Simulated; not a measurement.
A computed series for Ir: point defects

Base system: a 12-atom supercell of Ir in the fcc (Cu type) structure (space group Fm-3m, No. 225; a = 3.871 Å) at its relaxed geometry.

One neutral defect a cell, atoms relaxed at fixed cell.

The values are results of plane-wave PAW DFT at the PBE level (unnamed code 420 eV), no spin-orbit coupling, not measurements.

| change | pressure | largest displacement of a host atom from its site in the perfect cell |
|---|---|---|
| perfect supercell | 0.0 GPa | – |
| Te on a Ir site (arrangement A) | 12.4 GPa | 0.08 Å |
| Te on a Ir site (arrangement B) | 12.4 GPa | 0.08 Å |
| Li interstitial (started 1.94 Å from the nearest host atom), symmetric start | 20.2 GPa | 0.14 Å |

In so small a cell the defect repeats every few ångströms: this is an ordered compound, not a dilute defect. Defects with a symmetric start kept the site's symmetry and may sit on a saddle; the others started slightly shaken. All final runs are without spin polarisation. An odd electron count without spin: Ir11Te and LiIr12.
